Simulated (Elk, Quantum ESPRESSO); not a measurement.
One structure in several programs: HoAgSn (P-6m2, 3 atoms in the cell)

Self-consistent single point.

```yaml
crystal:
  lattice:
    - [4.83346, 0.00000, 0.00000]
    - [-2.41673, 4.18590, 0.00000]
    - [0.00000, 0.00000, 3.46945]
  atoms:
    - { symbol: Ho, position: [0.00000, 0.00000, 0.50000], spin: 4.0 }
    - { symbol: Ag, position: [0.66667, 0.33333, 0.00000] }
    - { symbol: Sn, position: [0.33333, 0.66667, 0.00000] }
```
(The spins are starting values, not results.)

Shared settings, as Quantum ESPRESSO writes them: occupations = smearing; smearing = gaussian; degauss = 0.0073499 Ry; nspin = 2; K_POINTS = automatic 3 3 4 0 0 0. Potentials and cutoffs stand in the table.

| code | model | size of the net moment (μB/atom) | cutoff |
|---|---|---|---|
| Quantum ESPRESSO | PBEsol, SSSP 1.1.2 efficiency (PBE) pseudopotentials | 1.30 | 60 Ry |
| Elk | PBEsol, all-electron FP-LAPW, Elk's shipped species files, LAPW+lo basis | 1.31 | rgkmax 8 |

On Quantum ESPRESSO's run: spin-orbit coupling is off. With one magnetic atom in the cell only a parallel order is possible. With U or open f shells several self-consistent states can exist. The f electrons are in the valence without U or exact exchange, which can misplace them near the Fermi level. Spin-orbit terms, which matter for f shells, are left out.

The spread over the programs that give each value: size of the net moment within 0.01 μB/atom.

Elk treats all electrons, but the usual bases taken here (sphere radii, linearisation, local orbitals, empty states) were not tested for convergence, so the values are no reference for the others.

The moments in the table are not converged with the k-mesh: per cell they are 3.91 μB (Quantum ESPRESSO) and 3.93 μB (Elk) on this coarse mesh, but 3.60 and 3.59 μB on the denser mesh 7 7 8 0 0 0. The programs agree with each other far better than either agrees with its own denser mesh. On that denser mesh Quantum ESPRESSO's pressure is -2.51 GPa.

The starting cell comes from a database of computed structures (which also holds hypothetical and non-ambient phases and stackings), without a prior relaxation at this level.

Left out of this page: unnamed code (unsound by tests on forces, stress, charge or solver warnings).
